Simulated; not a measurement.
The reference is MgS in the rock salt structure (space group Fm-3m, No. 225).

```xyz
2
Lattice="0.0000 2.6148 2.6148 2.6148 0.0000 2.6148 2.6148 2.6148 0.0000" Properties=species:S:1:pos:R:3 pbc="T T T"
Mg     0.0000     0.0000     0.0000
S      2.6148     2.6148     2.6148
```

Cartesian axes are those of the cell as printed.

Computed with PBE (plane waves to 420 eV, PAW, without spin-orbit coupling).

For the base:

| Property | Result |
|---|---|
| Electron mass | 0.52 mₑ along k, 0.29 mₑ across (at X) |

It is then changed as follows: biaxial strain +2.00 %, plane normal [001], relaxed out of plane (Cartesian); in-plane vectors clamped, the third vector and the atoms free.

Problem. What happens to the electron mass?

Solution. The electron mass becomes 0.49 mₑ along k, 0.30 mₑ across (at X) (base: 0.52 mₑ along k, 0.29 mₑ across (at X)).

Problem. What does the calculation give for the energy relative to the base after the change?

Solution. The energy increases by 6.4 meV/atom.

The levels and masses belong to the bands next to the band gap. Effective masses come from finite differences of ±0.01 Å⁻¹. Along k means along the line from Γ to the band edge. No phonon test of stability was made.

The program is an electronic-structure code.
